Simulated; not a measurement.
**Effect of strain tensor (xx, yy, zz, yz, xz, xy) = (+1.15, +0.94, −1.79, +2.03, −1.06, +0.58) % on Pd**

Take Pd in the fcc (Cu type) structure (space group Fm-3m, No. 225; a = 3.945 Å; relaxed with 0.1 eV smearing) as the base. Axes: x, y, z lie along the cube axes.

The change: the symmetric strain tensor [0.0115 0.0058 -0.0106; 0.0058 0.0094 0.0203; -0.0106 0.0203 -0.0179], atoms relaxed at fixed cell.

Method: PBE (plane waves to 420 eV, PAW, no SOC), earlier PAW set. Γ-centred 29×29×29 mesh, Fermi–Dirac width 0.1 eV.

- Volume per atom = 15.39 Å³ (base 15.35 Å³)
- Space group = P-1 (No. 2) (base Fm-3m (No. 225))
- Shortest interatomic distance = 2.722 Å (base 2.790 Å)
- Energy relative to the base (free energy F) = +9.7 meV/atom
- Pressure (mean of the normal stresses, compression positive) = 0.0 GPa (base 0.0 GPa)
- Band gap = zero (base zero)
- Stress (xx, yy, zz, yz, xz, xy; compression positive) = (-0.9, -0.3, 1.1, -3.3, 1.6, -0.6) GPa

Final structure:

```yaml
crystal:
  lattice:
    - [-0.00937, 2.03115, 1.97730]
    - [1.97454, 0.05139, 1.91654]
    - [2.00679, 2.00265, 0.01913]
  atoms:
    - { symbol: Pd, position: [0.00000, 0.00000, 0.00000] }
```

No phonon test of stability was made. All final runs are without spin polarisation.

The program is a quantum-chemistry and plane-wave code.
